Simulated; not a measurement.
```yaml
crystal:
  lattice:
    - [-4.06665, 2.04851, -6.17420]
    - [4.08151, 6.18326, 2.06073]
    - [4.09073, 2.05671, -6.18754]
  atoms:
    - { symbol: Au, position: [0.80102, 0.19799, 0.59794] }
    - { symbol: Au, position: [0.74250, 0.49904, 0.75556] }
    - { symbol: Au, position: [0.70452, 0.80259, 0.90226] }
    - { symbol: Pt, position: [0.50472, 0.00146, 0.49619] }
    - { symbol: Au, position: [0.44903, 0.29858, 0.64960] }
    - { symbol: Au, position: [0.39827, 0.60446, 0.79922] }
    - { symbol: Au, position: [0.35002, 0.90652, 0.94910] }
    - { symbol: Au, position: [0.15637, 0.09846, 0.54805] }
    - { symbol: Au, position: [0.09628, 0.39826, 0.70289] }
    - { symbol: Au, position: [0.04948, 0.70063, 0.85404] }
    - { symbol: Pt, position: [0.94695, 0.29580, 0.15161] }
    - { symbol: Au, position: [0.89974, 0.59699, 0.29847] }
    - { symbol: Au, position: [0.85205, 0.90249, 0.44406] }
    - { symbol: Au, position: [0.64764, 0.10187, 0.05375] }
    - { symbol: Pt, position: [0.60096, 0.39314, 0.20176] }
    - { symbol: Au, position: [0.55138, 0.69807, 0.34762] }
    - { symbol: Pt, position: [0.29543, 0.20289, 0.09911] }
    - { symbol: Au, position: [0.25199, 0.49509, 0.24779] }
    - { symbol: Au, position: [0.19860, 0.79760, 0.40111] }
    - { symbol: Pt, position: [0.00306, 0.00807, 0.99987] }
```

Calculation: PBE (plane waves to 420 eV, PAW). Scalar-relativistic, without spin–orbit coupling. Its k-point mesh 6×6×6, Fermi–Dirac width 0.05 eV.

### Question
Give the composition and order of this alloy cell, and its volume and bond lengths.

### Answer
A 20-atom cell of (Au,Pt) started in the face-centred cubic structure, site fractions Au 0.750, Pt 0.250, short-range order -0.02 among the nearest mixed sites of the first mixed sublattice (0 is random, a negative value favours unlike neighbours), space group P1 at the end.
The volume per atom comes out as 17.31 Å³, the Au–Au bonds (within 1.22 times the sum of covalent radii) is 2.913 Å on average, from 2.859 to 2.986 (67) and the Au–Pt bonds (within 1.22 times the sum of covalent radii) is 2.897 Å on average, from 2.824 to 2.968 (46). The Pt–Pt bonds (within 1.22 times the sum of covalent radii) comes out as 2.860 Å on average, from 2.828 to 2.931 (7).
